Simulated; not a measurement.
Consider TiSe2 in the CdI2 type structure (space group P-3m1, No. 164; a = 3.542 Å, c = 6.071 Å; layered, stacked along the Cartesian z axis; relaxed with 0.1 eV smearing).

Method: r2SCAN+rVV10/PAW, no spin-orbit coupling.

For the base:

The pressure is 0.0 GPa and the band gap is zero.

Modification: the cell is scaled by 1.0294 in all directions, atoms relaxed at fixed cell.

What happens to the pressure, energy relative to the base, largest internal atomic displacement and band gap?

The pressure (mean of the normal stresses, compression positive) goes from zero to -3.1 GPa; the energy increases by 21 meV/atom; the largest internal atomic displacement comes out as 0.080 Å; the band gap is still zero.

The cells carry an imposed strain or load. Stability against distortions was not tested. All final runs are without spin polarisation. A zero or small gap of TiSe2 can be the functional's error rather than a property of the material.
